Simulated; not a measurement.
# OH on the (0001) surface of wurtzite GaN (2x2 with 3 H on 4 top atoms; a constructed slab, bottom: 3 H on 4 bottom sites), one in a cell of 36 Å², started at the site 'bridge H-H (span 3.2 Å)'

Host crystal: wurtzite GaN, with a band gap (PBE, scalar-relativistic without spin-orbit coupling).

Computed with PBE (plane waves to 420 eV, PAW).

Model: 48-atom slab, 13.8 Å thick at the start with caps and adatoms under the adsorbate (thin: gaps and levels are the slab's own), 4x4x1 mesh, Fermi-Dirac 0.01 eV, dipole correction, 23 atoms held, the rest relaxed; no symmetry held; spin-polarised, ending with about 1.0 μB a cell; orders that need a larger cell were not tried, no spin-orbit, no U, no dispersion correction. At the end it is bonded to Ga. In PBE it is, or lies within 0.03 eV of, the lowest of the starts that converged.

```
Quantity                                                                                                                                                                                       Value
-------------------------------------------------------------------------------------------------------------  -------------------------------------------------------------------------------------
energy of the end state, in which the adsorbate took H from the surface, giving H2O, against H2O(g) − ½ H2(g)                                                                                197 meV
gap of the slab on its k-mesh                                                                                                                                                                0.12 eV
highest filled level below the top vacuum level                                                                                                                                              3.83 eV
change of the step from the bottom to the top vacuum level, against the clean slab                                                                                                          -1.26 eV
energy released by relaxation                                                                                                                                                                2.75 eV
height of the binding atom over the mean of the slab's topmost atoms (H, not the Ga it binds to)                                                                                                       0.248 Å
magnetic moment of the cell                                                                                                                                                                  1.00 μB
largest move of a host atom                                                                                                                                                                   2.37 Å
caution                                                                                                             the clean host was not checked against rearrangement in a larger or rattled cell
caution                                                                                                        the host itself rearranges in this cell, so the energy holds part of a reconstruction
note                                                                                                                                 in the relaxation the adsorbate left its starting site by 2.6 Å
cost                                                                                                                                                                     around 6 core-hours (rough)
```

A negative adsorption energy means that the adsorbate is more stable on the surface than in its reference.
